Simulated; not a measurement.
The reference is SiS$_{2}$ (space group Ibam, No. 72; a = 6.366 Å, b = 11.127 Å, c = 5.593 Å; made of chains).

Computed with PBE (PAW; 420 eV plane waves; no spin-orbit coupling).

Before the change:

- Gap character: indirect, Σ₀–Γ (0.12 of the way along) → G₀–X (25 % along)
- Band gap: 3.10 eV
- Smallest direct gap: 3.42 eV
- Volume per atom: 33.01 Å³

Perturbation: a hydrostatic pressure of 15 GPa.

**Question.** Predict the new gap character, band gap, smallest direct gap and volume per atom.

**Answer.** The gap character goes from indirect, Σ₀–Γ (0.12 of the way along) → G₀–X (25 % along) to indirect, Σ₀–Γ (18 % along) → Γ; the band gap drops by 1.19 eV (3.10 eV → 1.91 eV); the smallest direct gap drops by 1.49 eV (3.42 eV → 1.93 eV); the volume per atom shrinks by 15.61 Å³ to 17.40 Å³.

From pressure 15 GPa on, the axis ratios lie over 15 % from the base's, so the cell there is far from its starting form. Load acts through the strain it causes; cell and atoms are relaxed under it. Whether these cells are dynamically stable was not tested. Competing high-pressure phases were not computed. No dispersion term is included, though the crystal is made of layers, chains or molecules, so its spacings can come out too wide.
